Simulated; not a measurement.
The slab is wurtzite AlN(10-10), 3x2 cell, 3 double layers, lowest double layer fixed; cell 9.3 x 10.0 Å; two cation sites carry OH and two anion sites H; about 6 Å thick over the host's atoms, 24 atoms held. Computed with PBE-D3(BJ) (plane waves to 420 eV, PAW). k mesh 1 x 1 x 1. The slab states were run without spin polarisation. A thicker slab, a larger cell or a denser mesh can move such energies by a tenth of an eV or more. Energies are static: no zero-point or thermal part. Each state was relaxed from one prepared geometry.

One TMA a cell is brought to wurtzite AlN(10-10) with two OH and two H. Relaxed result near the molecule:

```
atom     x (Å)  y (Å)   z (Å)
------  ------  -----  ------
N(0)     0.012  1.815   7.188
Al(2)    1.521  2.494   6.410
N(12)    0.005  6.879   7.224
Al(13)  -0.004  5.030   7.323
O(72)    3.073  3.994   8.809
H(73)    3.096  3.018   8.418
O(74)   -3.180  4.646   9.027
H(75)   -3.275  3.720   9.291
H(76)    3.094  7.102   8.253
Al(a0)   2.273  4.253  10.402
C(a1)    2.153  2.615  11.465
H(a2)    1.885  1.749  10.840
H(a3)    3.110  2.382  11.958
H(a4)    1.393  2.692  12.256
C(a5)    2.758  6.040  11.072
H(a6)    3.855  6.110  11.161
H(a7)    2.429  6.858  10.411
H(a8)    2.332  6.253  12.064
C(a9)    0.155  4.494   9.259
H(a10)   0.763  5.338   9.645
H(a11)   0.574  3.476   9.300
H(a12)  -0.782  4.507   9.825
```

What is the energy change on arrival against the free TMA and the slab before, and how much of it is dispersion?

-2.32 eV (negative: bound); the D3 term gives -0.67 eV of it. Bonds to the surface: Al(13)-C(a9) 2.02 Å, O(72)-Al(a0) 1.80 Å. A bond of the molecule or of the site has already stretched, broken or formed on arrival.

Here TMA is trimethylaluminium monomer, Al(CH3)3.
